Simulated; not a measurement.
Structures of equal composition on the (100) surface of silicon: 2 pairs of surface atoms bonded, Ge on all surface atoms, no caps; 2 pairs of surface atoms bonded, Ge on all atoms bonded under the surface atoms, no caps. The slabs share one bottom face, and each structure is named by its start. These are constructed structures in small cells; real faces may alloy, dewet or reconstruct in larger ones, and not all known structures of the face are among them. Slabs of 40 Si and Ge atoms per 2x2 cell, Fermi-Dirac smearing of 0.025 eV. Bottom of the slabs: built like the top, H on every dangling bond, free. Relaxed from the named starts with such symmetry as they have, on meshes of like density; energies extrapolated to zero smearing; spin only where a row says so; no spin-orbit coupling, no U. Brackets mark spin-polarised runs, whose order is one that fits the cell. Where a second, spin-polarised start was run, the lower counts.

Level of theory: PBE (plane waves to 420 eV, PAW).

### Question
Put the candidates in order of energy per 1x1 cell, lowest first, for PBE.

### Answer
2 pairs of surface atoms bonded, Ge on all surface atoms, no caps (0.000 eV, gap 0.03 eV on the mesh), 2 pairs of surface atoms bonded, Ge on all atoms bonded under the surface atoms, no caps (0.256 eV, gap 0.46 eV on the mesh)
